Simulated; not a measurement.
Short convergence ladders for a (001) slab of Hf (cut from a parent of space group no. 194; 4 atoms in the cell)

```yaml
crystal:
  lattice:
    - [3.20595, 0.00000, 0.00000]
    - [-1.60298, 2.77643, 0.00000]
    - [0.00000, 0.00000, 21.61289]
  atoms:
    - { symbol: Hf, position: [0.66667, 0.33333, 0.32388] }
    - { symbol: Hf, position: [0.33333, 0.66667, 0.44129] }
    - { symbol: Hf, position: [0.66667, 0.33333, 0.55870] }
    - { symbol: Hf, position: [0.33333, 0.66667, 0.67612] }
```

Base method: PBE (plane waves, PAW).

Base settings: basis.ecutwfc = 420 eV; kpoints.mp_grid.grid = 11 11 1; hamiltonian.xc = pbe; hamiltonian.pseudopotentials = {kind: paw} (the program's default PAW files); scf.occupations.method = fermi_dirac; scf.occupations.width = 0.1 eV.

The count of work is k-points × plane waves × bands × iterations; it is no time. Core times come from one kind of shared machine, to one figure; runs under 30 s give none.

**The plane-wave cutoff**

The mesh stays at the base's, so the ladder's end is converged at best in this setting alone.

Only quantities that move along the ladder and can be compared are tabulated.

```csv
basis.ecutwfc,free energy less the last step's (meV/atom),largest difference of a force vector from the last step's (eV/Å),count of work / last
210 eV,4028.42,0.060,0.13
250 eV,943.54,0.009,0.16
295 eV,113.93,0.006,0.21
355 eV,3.83,0.001,0.27
420 eV,1.25,0.001,0.32
505 eV,0.25,0.000,0.46
630 eV,0.08,0.000,0.59
840 eV,0.00,0.000,1.0
```

Coarsest basis.ecutwfc that holds the free energy within 1 meV/atom of the last step, with all finer ones: 505 eV; the step before is off by 1.2 meV/atom.

Coarsest basis.ecutwfc that holds the forces within 0.005 eV/Å of the last step, with all finer ones: 355 eV, at 0.27 of the last step's count of work; the step before is off by 0.006 eV/Å.

**The depth of the relaxed slab**

On a (001) slab of Hf (cut from a parent of space group no. 194; 2 atoms in the cell), and deeper slabs.

In this ladder: relax = atoms; relax.f_tol = 0.02 eV/Å.

Surface energy = (E_slab − N e_bulk)/2A, with e_bulk from the bulk crystal on its finest mesh (392 k-points); errors per atom of slab and bulk, whose meshes differ, grow with N.

The mesh stays at the base's, so the ladder's end is converged at best in this setting alone.

Only quantities that move along the ladder and can be compared are tabulated.

| atoms | surface energy (J/m²) | relaxation steps | core time / last (rough) |
|---|---|---|---|
| 2 | 1.614 | 5 | – |
| 6 | 1.697 | 5 | 0.3 |
| 8 | 1.699 | 5 | 0.7 |
| 10 | 1.698 | 5 | 1 |

Smallest size that holds the surface energy within 0.05 J/m² of the last step, with all finer ones: 6, at about 0.3 of the last step's time; the step before is off by 0.084 J/m².

On the base run: the starting cell has typed, rounded lattice constants, without a prior relaxation at this level. The slab is cut from that crystal, and its faces are unrelaxed. Its lattice was rescaled by up to half a per cent.

Keys are those of the program.
